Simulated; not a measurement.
# The (11-20) surface of W2C in its 1x1 cell (cut with top plane 3 W, bottom plane 3 W), outermost plane spacing 0.88 Å in the ideal cut

Computed with PBE (plane waves to 420 eV, PAW).

Set-up: 45 atoms, C15W30, 12.2 Å thick at the start; mesh 8x4x1; 0.1 eV smearing; dipole correction on; all atoms relaxed; held to the start's symmetry, so lower structures may exist; no spin, no spin-orbit, no U.

The surface energy (mean of both faces) is 3.25 J/m^2 and the surface energy before relaxation is 3.90 J/m². The work function of the top face comes out as 3.93 eV. The energy released by relaxation is 3.56 eV and the cost comes out as about 60 core-minutes (a rough figure).
